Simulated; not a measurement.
AlAs (F-43m) under hydrostatic pressure: hole conductivity mass by r2SCAN with spin-orbit coupling, rigid bands (plane waves, PAW). The unloaded cell, whose axes the loads refer to:

```cif
data_AlAs
_chemical_formula_sum 'Al1 As1'
_space_group_name_H-M_alt 'P 1'
_space_group_IT_number 1
_cell_length_a 4.01384
_cell_length_b 4.01384
_cell_length_c 4.01384
_cell_angle_alpha 60.000
_cell_angle_beta 60.000
_cell_angle_gamma 60.000
loop_
_space_group_symop_operation_xyz
  'x, y, z'
loop_
_atom_site_label
_atom_site_type_symbol
_atom_site_fract_x
_atom_site_fract_y
_atom_site_fract_z
_atom_site_occupancy
Al1 Al 0.00000 0.00000 0.00000 1
As1 As 0.75000 0.75000 0.75000 1
```

```csv
hydrostatic pressure (GPa),volume per atom (Å³),hole conductivity mass (mₑ)
-2,23.51,0.600
0,22.86,?
2,22.30,0.586
5,21.57,0.579
10,20.57,0.568
```

Q: Fit a straight line to ln(hole conductivity mass) against the load over the rows given, and predict the row at 0 GPa.

A: The means are x̄ = 3.750 GPa and ȳ = -0.5393; Σ(x − x̄)(y − ȳ) = -0.3458 and Σ(x − x̄)² = 76.75, so the slope is -0.451 % per GPa, and the rows given lie within 0.30 % of the line. At 0 GPa the line gives 0.593 mₑ; the calculation gives 0.593 mₑ, 0.012 % from it.

Masses are for dilute carriers at 300 K, harmonic means over directions unless an axis is named. Stresses and pressures are the targets of the relaxation. The structure type is held at every load. Geometry: cell and atoms relaxed with r2SCAN.
